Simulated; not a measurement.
# By hand: energy of one form of BN over another

This concerns the energy of one form of BN over another. The value is E(A) − E(B), in meV per atom.

A: BN (P6₃mc), 12 atoms in the cell; this is a structure built by hand that this text hasn't matched to a measured one.
```yaml
crystal:
  lattice:
    - [2.50618, 0.00000, 0.00000]
    - [-1.25309, 2.17041, 0.00000]
    - [0.00000, 0.00000, 19.79866]
  atoms:
    - { symbol: B, position: [0.00000, 0.00000, 0.08353] }
    - { symbol: N, position: [0.33333, 0.66667, 0.08364] }
    - { symbol: B, position: [0.33333, 0.66667, 0.25000] }
    - { symbol: N, position: [0.66667, 0.33333, 0.25011] }
    - { symbol: B, position: [0.66667, 0.33333, 0.41632] }
    - { symbol: N, position: [0.00000, 0.00000, 0.41640] }
    - { symbol: B, position: [0.00000, 0.00000, 0.58353] }
    - { symbol: N, position: [0.66667, 0.33333, 0.58364] }
    - { symbol: B, position: [0.66667, 0.33333, 0.75000] }
    - { symbol: N, position: [0.33333, 0.66667, 0.75011] }
    - { symbol: B, position: [0.33333, 0.66667, 0.91632] }
    - { symbol: N, position: [0.00000, 0.00000, 0.91640] }
```

B: BN (R3m), 2 atoms in the cell; this is a structure built by hand that this text hasn't matched to a measured one.
```xyz
2
Lattice="-1.2531 2.1704 0.0000 -2.5062 0.0000 0.0000 -1.2531 0.7235 3.2944" Properties=species:S:1:pos:R:3 pbc="T T T"
B     -3.7593     2.1704     1.6457
N     -1.2531     0.7235     1.6487
```

Setting: static, neutral cells (PAW) whose structures rest at the PBE+D3(BJ) level. The program runs with its default PAW set. Other levels take these structures, unless marked own geometry.

Total energies of the cells in eV, at zero smearing width. They compare only within one column; the weights balance every element.

```
cell           atoms  weight   PBE+D3(BJ)  r2SCAN+D4 (own geometry)
-------------  -----  ------  -----------  ------------------------
A: BN (P6₃mc)     12      +1  -3256.11951               -3265.56898
B: BN (R3m)        2      −6   -542.68686                -544.26183
```

PBE+D3(BJ): (-3256.11951) − 6 × (-542.68686) = 0.002 eV; dividing by 12 atoms gives 0 meV/atom.

r2SCAN+D4 (own geometry): (-3265.56898) − 6 × (-544.26183) = 0.002 eV; dividing by 12 atoms gives 0 meV/atom.
